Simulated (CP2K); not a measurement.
## Short convergence ladders for a (111) slab of Si (cut from a parent of space group no. 227; 4 atoms in the cell)

```yaml
crystal:
  lattice:
    - [3.82878, 0.00000, 0.00000]
    - [1.91439, 3.31582, 0.00000]
    - [0.00000, 0.00000, 19.47089]
  atoms:
    - { symbol: Si, position: [0.25000, 0.25000, 0.35951] }
    - { symbol: Si, position: [0.25000, 0.25000, 0.47993] }
    - { symbol: Si, position: [0.58333, 0.58333, 0.52007] }
    - { symbol: Si, position: [0.58333, 0.58333, 0.64049] }
```

Base method: PBEsol, GPW, DZVP-MOLOPT-SR-GTH basis, GTH-PBE potentials (GTH_POTENTIALS) (CP2K).

Base settings: CUTOFF = 400 Ry; REL_CUTOFF = 50 Ry; SMEAR/METHOD = FERMI_DIRAC; ELECTRONIC_TEMPERATURE = 116.05 K; KPOINTS/SCHEME = MONKHORST-PACK 3 3 1; XC_FUNCTIONAL = PBE:PBESOL; Si/BASIS_SET = DZVP-MOLOPT-SR-GTH-q4; Si/POTENTIAL = GTH-PBE-q4; METHOD = GPW; EPS_DEFAULT = 1e-11.

**The vacuum**

The mesh stays at the base's, so the ladder's end is converged at best in this setting alone.

Only quantities that move along the ladder and can be compared are tabulated; forces are left out, as grid noise moves with the cell.

```csv
vacuum between outermost atoms (Å),free energy less the last step's (meV/atom)
3.0,-185.93
4.0,-50.65
5.0,-12.76
6.0,-2.82
7.0,-0.52
8.0,-0.07
10.0,0.00
12.0,0.00
14.0,0.00
17.0,0.00
20.0,0.00
25.0,0.00
30.0,0.00
```

Smallest vacuum between outermost atoms (Å) that holds the free energy within 5 meV/atom of the last step, with all finer ones: 6.0; the step before is off by 13 meV/atom.

**The k-point mesh**

Moved along: GAMMA_CENTERED.

Only quantities that move along the ladder and can be compared are tabulated.

| KPOINTS/SCHEME | free energy less the last step's (meV/atom) | largest difference of a force vector from the last step's (eV/Å) |
|---|---|---|
| MONKHORST-PACK 2 2 1 | 110.57 | 0.618 |
| MONKHORST-PACK 3 3 1 | 166.16 | 0.319 |
| MONKHORST-PACK 4 4 1 | 39.16 | 0.054 |
| MONKHORST-PACK 5 5 1 | 7.27 | 0.084 |
| MONKHORST-PACK 6 6 1 | 12.49 | 0.018 |
| MONKHORST-PACK 7 7 1 | 1.89 | 0.010 |
| MONKHORST-PACK 9 9 1 | 0.12 | 0.009 |
| MONKHORST-PACK 10 10 1 | 1.87 | 0.005 |
| MONKHORST-PACK 12 12 1 | -1.45 | 0.006 |
| MONKHORST-PACK 14 14 1 | 0.05 | 0.013 |
| MONKHORST-PACK 16 16 1 | 0.90 | 0.005 |
| MONKHORST-PACK 19 19 1 | 0.33 | 0.006 |
| MONKHORST-PACK 22 22 1 | -0.04 | 0.004 |
| MONKHORST-PACK 26 26 1 | 0.00 | 0.000 |

Coarsest KPOINTS/SCHEME that holds the forces within 0.02 eV/Å of the last step, with all finer ones: MONKHORST-PACK 6 6 1; the step before is off by 0.084 eV/Å.

Coarsest KPOINTS/SCHEME that holds the free energy within 1 meV/atom of the last step, with all finer ones: MONKHORST-PACK 14 14 1; the step before is off by 1.5 meV/atom.

On the base run: the starting cell has typed, rounded lattice constants, without a prior relaxation at this level. The slab is cut from that crystal, and its faces are unrelaxed. The cut runs through the (111) bilayers, so each outermost atom keeps only one of its four bonds; the usual Si(111) face, cut between bilayers, keeps three. Its lattice was rescaled by up to half a per cent. Spin polarisation is off, though cut faces can carry moments; the slab shows no gap. Values carry the incompleteness of an atom-centred basis. The potentials were made for another functional than the one used. Without a gap this mesh is coarse (it stands for a supercell whose shortest in-plane vector is 11 Å).

Left out of this page: 1 run of the series outside the window shown, repeating another row's setting, or not comparable.
